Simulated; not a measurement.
**Worked sum: energy of the reaction between neutral defects in C (diamond, Fd-3m)**

This concerns the energy of the reaction between neutral defects in C (diamond, Fd-3m). Reaction: 2 cell C → cell A + cell B. The sign is products less reactants.

A: a supercell of 216 sites of C (diamond, Fd-3m) with N on a C site (3 C at 1.48 Å); an odd number of electrons; spin state with PBE: parallel moments, net moment 1.0 μB a cell.

B: a supercell of 216 sites of C (diamond, Fd-3m) with N on a C site (2 C at 1.46 Å and 2 Si at 1.74 Å); two times Si on a C site (3 C at 1.74–1.77 Å and 1 N at 1.74 Å); the closest two of these centres are 1.7 Å apart, the farthest 2.4 Å; an odd number of electrons; spin state with PBE: net moment 1.0 μB a cell.

C: a supercell of 216 sites of C (diamond, Fd-3m) with N on a C site (2 C at 1.44 Å and 1 Si at 1.66 Å); Si on a C site (1 N at 1.66 Å and 3 C at 1.74 Å); the closest two of these centres are 1.7 Å apart; an odd number of electrons; spin state with PBE: parallel moments, net moment 1.0 μB a cell.

The program with PAW potentials; structures come from PBE relaxations, nuclei static, no net charge. The program runs with its PAW set soft_1. Other levels take these structures. The lattices are those relaxed with PBE, so at other levels the solids can be strained, which adds to the spread. Larger cells are relaxed from a start prepared with the learned potential CHGNet, on a coarser mesh till forces fall under 0.03 eV/Å, which some starts already meet. A dispersion term (D3(BJ), or D4 for r2SCAN) was computed beside these levels and is taken off wherever the name lacks it. Spin states are those reached from the starting moments, not proven ground states. Cell B has symmetry Cmm2 and got no random move, so less symmetric positions, which may lie lower, weren't tried.

Total energies of the cells in eV, at zero smearing width. They compare only within one column; the weights balance every element.

```json
[
 {"cell": "A: C:N_C", "atoms": "216", "weight": "+1", "r2SCAN": "-54464.79563", "PBE+D3(BJ)": "-54344.79125"},
 {"cell": "B: C:N_C + 2 Si_C", "atoms": "216", "weight": "+1", "r2SCAN": "-55233.70688", "PBE+D3(BJ)": "-55109.36330"},
 {"cell": "C: C:N_C + Si_C", "atoms": "216", "weight": "−2", "r2SCAN": "-54849.48804", "PBE+D3(BJ)": "-54727.22106"}
]
```

r2SCAN: (-54464.79563) + (-55233.70688) − 2 × (-54849.48804) = 0.474 eV.

PBE+D3(BJ): (-54344.79125) + (-55109.36330) − 2 × (-54727.22106) = 0.288 eV.

What follows from the r2SCAN value: Per mole of the reaction as written, 0.474 eV × 96.485 = 45.7 kJ.
